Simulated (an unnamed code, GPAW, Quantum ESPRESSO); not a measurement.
Code comparison for LuPd3 (Pm-3m, 4 atoms in the cell)

Self-consistent single point.

```yaml
crystal:
  lattice:
    - [4.04353, 0.00000, 0.00000]
    - [0.00000, 4.04353, 0.00000]
    - [0.00000, 0.00000, 4.04353]
  atoms:
    - { symbol: Lu, position: [0.00000, 0.00000, 0.00000] }
    - { symbol: Pd, position: [0.50000, 0.00000, 0.50000] }
    - { symbol: Pd, position: [0.00000, 0.50000, 0.50000] }
    - { symbol: Pd, position: [0.50000, 0.50000, 0.00000] }
```

All programs got the same cell, k-point mesh and kind of occupations (in the unnamed code's words: kpoints.mp_grid.grid = 11 11 11; scf.occupations.method = gaussian; scf.occupations.width = 0.1 eV); potentials, basis and cutoffs are each program's usual ones.

```
code                                                                      model  pressure (GPa)   cutoff
----------------  -------------------------------------------------------------  --------------  -------
Quantum ESPRESSO                 LDA (PZ), PSlibrary PAW (LDA) pseudopotentials          -10.04    50 Ry
unnamed                                     LDA (PW92), PAW files made with PBE           -8.09  default
GPAW              LDA (Perdew-Wang 92), GPAW PAW datasets LDA (gpaw-data 1.0.1)           -7.53   800 eV
```

The spread over the programs that give each value: pressure within 2.51 GPa.

The starting cell comes from a database of computed structures (which also holds hypothetical and non-ambient phases and stackings), without a prior relaxation at this level. On the unnamed code's run: Spin-orbit coupling is off. Spin polarisation is off. In the base run, with a pressure of about -8 GPa the cell is away from its equilibrium volume at this level.

Task: Why do the programs differ, and what cannot be compared?

Result: Differences of this kind can come from the potentials, where these differ, and from what each basis and cutoff leave unconverged. The valence holds different numbers of electrons (Quantum ESPRESSO 41, the unnamed code 79, GPAW 73). The zero of total energies and Fermi levels follows the potentials and each program's conventions, so they are not compared here. The unnamed code's pressure is given at a fixed set of plane waves, as the other plane-wave codes print theirs; with its correction for the finite basis it is -8.05 GPa. The same LDA comes in different parametrisations, which differ slightly.

Left out of this page: ABINIT (stopped by limits of time or memory).

Keys are those of the unnamed code.
